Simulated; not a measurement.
## A computed series for SiO2: response to strain

The parent structure is SiO2 (space group P3_221, No. 154; a = 4.866 Å, c = 5.365 Å). Axes: x lies along a and z along c of the hexagonal cell.

Strains are applied to the cell and any free atomic positions relax.

Level of theory: LDA (PAW, no spin-orbit coupling).

Candidates:
(a) uniaxial strain ε_zz = −2.25 %
(b) uniaxial strain ε_zz = −1.50 %
(c) uniaxial strain ε_zz = −3.00 %
(d) uniaxial strain ε_zz = −0.75 %

### Question
Order them by largest internal atomic displacement, highest first.

### Answer
(c) uniaxial strain ε_zz = −3.00 % (0.053 Å), (a) uniaxial strain ε_zz = −2.25 % (0.041 Å), (b) uniaxial strain ε_zz = −1.50 % (0.027 Å), (d) uniaxial strain ε_zz = −0.75 % (0.014 Å)

Whether these cells are dynamically stable was not tested.
